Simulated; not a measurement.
The parent structure is Mg2FeH6 (space group Fm-3m, No. 225; non-magnetic).

```yaml
crystal:
  lattice:
    - [0.00000, 3.17202, 3.17202]
    - [3.17202, 0.00000, 3.17202]
    - [3.17202, 3.17202, 0.00000]
  atoms:
    - { symbol: Mg, position: [0.25000, 0.25000, 0.25000] }
    - { symbol: Mg, position: [0.75000, 0.75000, 0.75000] }
    - { symbol: Fe, position: [0.00000, 0.00000, 0.00000] }
    - { symbol: H, position: [0.75561, 0.24439, 0.75561] }
    - { symbol: H, position: [0.24439, 0.75561, 0.24439] }
    - { symbol: H, position: [0.75561, 0.24439, 0.24439] }
    - { symbol: H, position: [0.24439, 0.75561, 0.75561] }
    - { symbol: H, position: [0.75561, 0.75561, 0.24439] }
    - { symbol: H, position: [0.24439, 0.24439, 0.75561] }
```

Cartesian axes are those of the cell as printed.

Method: PBEsol (PAW, without spin-orbit coupling).

Strains are applied to the cell and any free atomic positions relax; under biaxial strain the out-of-plane vector relaxes too.

One change was made to it. Results:

```
quantity      base      after
--------  --------  ---------
pressure  0.01 GPa  -0.76 GPa
band gap   1.80 eV    1.79 eV
```

### Question
Which of these changes matches the shifts?
(A) isotropic strain −5.39 %
(B) isotropic strain +0.31 %
(C) biaxial strain +4.61 %, plane normal [110], relaxed out of plane

### Answer
B, isotropic strain +0.31 %. For comparison, the band gap in the other runs: biaxial strain +4.61 %, plane normal [110], relaxed out of plane gives 1.67 eV; isotropic strain −5.39 % gives 1.92 eV.

A biaxial case was relaxed in a doubled cell and then solved in the primitive one. Whether these cells are dynamically stable was not tested. Starting moments died away, wholly or in part, for the base; another magnetic solution may exist. All final runs are without spin polarisation.
